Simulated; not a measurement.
(Ti,Sn)O2: SnTi₃O₈

A 48-atom cell of (Ti,Sn)O2 started in the monoclinic (baddeleyite) structure, site fractions Ti 0.750, Sn 0.250, short-range order -0.05 in the first shell of the mixed sites (0 is random, a negative value favours unlike neighbours), space group P1 at the end.

Method: PBE (plane waves to 420 eV, PAW). Spin–orbit coupling is left out; the runs are not spin-polarised. Its k-point mesh 2×2×4, Fermi–Dirac width 0.01 eV.

volume per atom: 10.97 Å³
O–Ti bonds: 2.001 Å on average, from 1.837 to 2.249 (72)
O–Sn bonds: 2.078 Å on average, from 2.031 to 2.161 (24)
check of the structure type: not passed: over a tenth of the atoms count other neighbours than the ideal type within 1.2 times their shortest bond (scaled by covalent radii), so no mixing enthalpy is given
PBE gap over the mesh and listed points off it: 2.62 eV

```xyz
48
Lattice="9.9927 -0.0180 -0.8877 -0.0180 9.2817 -0.0236 0.4799 -0.0146 5.6322" Properties=species:S:1:pos:R:3 pbc="T T T"
Ti     1.5497     2.2572     3.7104
Ti     1.6329     6.9270     3.7027
Ti     6.6048     2.2342     3.1678
Ti     6.4787     6.9435     3.2855
Ti     3.8649     2.3046     1.5182
Ti     3.9185     6.9841     1.4646
Ti     8.9570     2.3355     1.0368
Sn     8.8971     6.9665     1.1108
Ti     4.0738     4.5520     4.2266
Sn     4.1276     9.2932     4.3523
Sn     9.1491     4.6021     3.8714
Ti     9.1192     9.2459     3.8661
Ti     1.3156    -0.0308     0.9487
Ti     1.4302     4.6604     0.8927
Ti     6.4046     0.0354     0.4434
Sn     6.2641     4.5909     0.3952
O      0.8289     1.0648     4.9126
O      0.8881     5.7334     4.9225
O      5.9009     1.0744     4.4524
O      5.7438     5.6790     4.4606
O      4.5203     3.5254     0.2366
O      4.6598     8.2084     0.2426
O      9.6743     3.5408    -0.1950
O      9.6719     8.2772    -0.2495
O      4.8851     3.3706     3.0449
O      4.8801     7.9636     3.0006
O      9.9256     3.2871     2.5328
O      9.8993     8.0136     2.6523
O      0.5952     1.2468     2.1085
O      0.6446     5.8522     2.1137
O      5.5644     1.2541     1.6369
O      5.5034     5.9422     1.7176
O      2.4967     3.5787     4.7389
O      2.4508     8.1821     4.7931
O      7.4560     3.4782     4.3202
O      7.5021     8.2062     4.3057
O      2.9198     1.0784     0.4295
O      2.9570     5.7061     0.4255
O      7.9783     1.0329    -0.0068
O      7.9044     5.7108    -0.1457
O      3.1446     1.3113     3.1639
O      3.1729     5.8839     3.2376
O      8.2076     1.2070     2.8174
O      8.0587     5.8884     2.6948
O      2.2899     3.3925     1.9240
O      2.2664     8.0303     1.9582
O      7.3455     3.2877     1.5537
O      7.1865     8.0710     1.5073
```
